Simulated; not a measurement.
The starting structures come from a database of crystals and need not be the phases stable at ambient conditions.

Evanescent states of K2SnHgSe4 (I-42m, not sure to be the ambient phase, 8 atoms a cell, 30.3 Å³ an atom, -2 GPa at this level) along the normal of (101)

Calculation: r2SCAN (plane waves, PAW).

No gap correction and no spin-orbit coupling.

Energies count from the valence-band top; κ is the least over a 6×6 mesh across the current.

```json
[
 {"E (eV)": "0.05", "κ (1/Å)": "0.106", "where": "Γ"},
 {"E (eV)": "0.15", "κ (1/Å)": "0.136", "where": "Γ"},
 {"E (eV)": "0.25", "κ (1/Å)": "0.151", "where": "Γ"},
 {"E (eV)": "0.35", "κ (1/Å)": "0.161", "where": "Γ"},
 {"E (eV)": "0.45", "κ (1/Å)": "…", "where": "Γ"},
 {"E (eV)": "0.55", "κ (1/Å)": "…", "where": "Γ"},
 {"E (eV)": "0.65", "κ (1/Å)": "…", "where": "Γ"},
 {"E (eV)": "0.75", "κ (1/Å)": "…", "where": "Γ"},
 {"E (eV)": "0.85", "κ (1/Å)": "…", "where": "Γ"},
 {"E (eV)": "0.95", "κ (1/Å)": "…", "where": "Γ"},
 {"E (eV)": "1.05", "κ (1/Å)": "…", "where": "Γ"},
 {"E (eV)": "1.15", "κ (1/Å)": "…", "where": "Γ"},
 {"E (eV)": "1.25", "κ (1/Å)": "…", "where": "Γ"},
 {"E (eV)": "1.35", "κ (1/Å)": "…", "where": "Γ"},
 {"E (eV)": "1.45", "κ (1/Å)": "…", "where": "Γ"},
 {"E (eV)": "1.55", "κ (1/Å)": "0.123", "where": "Γ"},
 {"E (eV)": "1.65", "κ (1/Å)": "0.104", "where": "Γ"},
 {"E (eV)": "1.75", "κ (1/Å)": "0.076", "where": "Γ"},
 {"E (eV)": "1.85", "κ (1/Å)": "0.012", "where": "Γ"}
]
```

### Question
Complete the blanks.

### Answer

- 0.45, κ (1/Å): 0.168
- 0.55, κ (1/Å): 0.173
- 0.65, κ (1/Å): 0.175
- 0.75, κ (1/Å): 0.177
- 0.85, κ (1/Å): 0.176
- 0.95, κ (1/Å): 0.174
- 1.05, κ (1/Å): 0.171
- 1.15, κ (1/Å): 0.165
- 1.25, κ (1/Å): 0.159
- 1.35, κ (1/Å): 0.150
- 1.45, κ (1/Å): 0.138
